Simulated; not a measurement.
A computed series for PbTiO3: response to strain

The parent structure is PbTiO3 in the cubic perovskite structure (space group Pm-3m, No. 221; a = 3.936 Å).

Strains are applied to the cell and any free atomic positions relax.

Calculations: r2SCAN (PAW; 500 eV plane waves; without spin-orbit coupling), earlier PAW set.

```json
[
 {"isotropic strain (%)": "-1.05", "pressure (GPa)": "6.5"},
 {"isotropic strain (%)": "-0.68", "pressure (GPa)": "4.1"},
 {"isotropic strain (%)": "0", "pressure (GPa)": "0.0"},
 {"isotropic strain (%)": "0.43", "pressure (GPa)": "?"},
 {"isotropic strain (%)": "1.2", "pressure (GPa)": "-6.4"}
]
```

Question: Fit P = P₀ − Bδ + Cδ² with δ = (1 + ε)³ − 1 to the rows shown and predict the withheld row.

Answer: Least squares on the printed values gives P₀ = 0.0 GPa, B = 193 GPa, C = 489 GPa (largest residual 0.0 GPa); this predicts -2.4 GPa, and the run gives -2.4 GPa, in agreement.

Whether these cells are dynamically stable was not tested. The final runs are not spin-polarised. Many cubic perovskites are stable only at high temperature; tilts and polar distortions were not tested. This is not the structure that PbTiO3 has at room temperature and ambient pressure.
